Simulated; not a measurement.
## Hypothetical rock salt CrGe: thickness series

Take CrGe in the rock salt structure (space group Fm-3m, No. 225; a = 5.015 Å; ferromagnetic; a hypothetical phase, not in the database extracts checked) as the base. Axes: x, y, z lie along the cube axes.

Free-standing slabs (2 atom(s) a layer) normal to the z axis with 15 Å of vacuum; in-plane cell held at bulk.

Computed with Kohn–Sham DFT with the PBE functional, run with PAW and 420 eV plane waves, no SOC.

Notes on the quantities. excess energy per area of both faces: relaxed slab less undistorted rock salt bulk energy over the cell's area; twice a surface energy only where the slab's inside stays rock salt; uncertain by up to 0.2 J/m².

| change | excess energy per area of both faces | thickness between the outermost nuclei | largest site moment |
|---|---|---|---|
| base | – | – | 2.18 μB |
| 1 layer | – | – | 2.54 μB |
| 2 layers | 1.32 J/m² | 2.98 Å | 2.39 μB |
| 3 layers | 1.5 J/m² | 5.35 Å | 2.33 μB |
| 4 layers | 1.2 J/m² | 8.07 Å | 2.45 μB |
| 5 layers | 1.4 J/m² | 10.44 Å | 2.30 μB |
| 6 layers | 1.1 J/m² | 13.20 Å | 2.56 μB |
| 7 layers | 1.3 J/m² | 15.49 Å | 2.29 μB |

The magnetic state is the one reached from the starting moments; the real material's order can differ, and small cells can't hold many antiferromagnetic ones. Slab and bulk use different k-meshes, which limits the precision of the excess energy. The slabs' atoms were relaxed. With 4 and 6 layers, Ge and Cr shift apart along z in the layer below the surface about as strongly as in the surface layer, so these slabs leave the rock salt structure and their excess energy isn't a pure surface term. With 3, 5 and 7 layers, the slab's mirror symmetry keeps the middle layer flat. The bulk's stability against distortions was not tested.
